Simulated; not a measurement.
Base system: NbN in the rock salt structure (space group Fm-3m, No. 225; a = 4.4220 Å; relaxed with 0.1 eV smearing).

(Cell as relaxed with PBE.)

Levels (PAW, earlier PAW set): PBE (420 eV, no SOC); r2SCAN (500 eV, no spin-orbit coupling).

Each level relaxes its own structure.

```csv
base,PBE,r2SCAN
volume per atom,10.81 Å³,10.74 Å³
lattice parameter a,4.422 Å,4.412 Å
band gap,zero,zero
```

It is then changed as follows: an isotropic linear strain of −3.01 %, atoms relaxed at fixed cell.

| quantity | PBE | r2SCAN |
|---|---|---|
| pressure | 34.4 GPa | (withheld) |
| energy relative to the base (free energy F) | +94 meV/atom | (withheld) |
| band gap | zero | (withheld) |

Problem. What does r2SCAN give?

Solution. 
- pressure, r2SCAN: 36.0 GPa
- energy relative to the base (free energy F), r2SCAN: +98 meV/atom
- band gap, r2SCAN: zero

PBE's pressure lies 1.68 GPa below r2SCAN's; PBE's energy relative to the base lies 4.0 meV/atom below r2SCAN's; the two agree on the band gap. Neither level is exact; r2SCAN is the comparison here, not a measurement.

Stability against distortions was not tested. All final runs are without spin polarisation.
